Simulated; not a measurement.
The program is run on GeS (Pnma, 8 atoms in the cell), and the run fails. The aim is a self-consistent single point with DFT, PBE, plane waves, default PAW files.

Input:

Input:
```yaml
crystal:
  lattice:
    - [10.87885500, 0.00000000, 0.00000000]
    - [0.00000000, 3.63592900, 0.00000000]
    - [0.00000000, 0.00000000, 4.56429000]
  atoms:
    - { symbol: Ge, position: [0.87225000, 0.25000000, 0.36689000] }
    - { symbol: Ge, position: [0.12775000, 0.75000000, 0.63311000] }
    - { symbol: Ge, position: [0.62775000, 0.75000000, 0.86689000] }
    - { symbol: Ge, position: [0.37225000, 0.25000000, 0.13311000] }
    - { symbol: S2+, position: [0.65483000, 0.25000000, 0.51479000] }
    - { symbol: S, position: [0.34517000, 0.75000000, 0.48521000] }
    - { symbol: S, position: [0.84517000, 0.75000000, 0.01479000] }
    - { symbol: S, position: [0.15483000, 0.25000000, 0.98521000] }
kpoints:
  mp_grid: { grid: [2, 4, 3] }
hamiltonian:
  xc: pbe
  pseudopotentials: { kind: paw }
scf:
  occupations: { method: fixed }
output:
  forces: true
  eigenvalues: true
  stress: true
```

Output, abridged:

```
Error: YAML parse error: error: line 11 column 17: `S2+` is not an element symbol (H … Og, case-exact)
  --> <input>:11:17
   |
 9 |     - { symbol: Ge, position: [0.62775000, 0.75000000, 0.86689000] }
10 |     - { symbol: Ge, position: [0.37225000, 0.25000000, 0.13311000] }
11 |     - { symbol: S2+, position: [0.65483000, 0.25000000, 0.51479000] }
   |                 ^ `S2+` is not an element symbol (H … Og, case-exact)
12 |     - { symbol: S, position: [0.34517000, 0.75000000, 0.48521000] }
13 |     - { symbol: S, position: [0.84517000, 0.75000000, 0.01479000] }
   |
```

### Question
From the messages shown, name the fault and mend the input.

### Answer
The fault is a mistyped element symbol. The symbol names no element. To fix it, correct the symbol. The program stopped before any SCF iteration.

The sound input it was made from differs as follows (other fixes are possible):
```diff
-    - { symbol: S2+, position: [0.65483000, 0.25000000, 0.51479000] }
+    - { symbol: S, position: [0.65483000, 0.25000000, 0.51479000] }
```

With that input, the run converged in 6 iterations: free energy E − TS (on the zero of these files) -20790.2707 eV; top of the valence band (on the code's own zero) 6.51 eV; gap on the k-point mesh 1.22 eV; pressure 0.20 GPa; largest force (vector length) 0.059 eV/Å (DFT, PBE, plane waves, default PAW files).

On the sound input: the starting cell comes from a database of computed structures (which also holds hypothetical and non-ambient phases and stackings), without a prior relaxation at this level. Its lattice was rescaled by a random factor within 2.5 % of one. The program's pressure includes its estimate of the finite-basis (Pulay) stress.
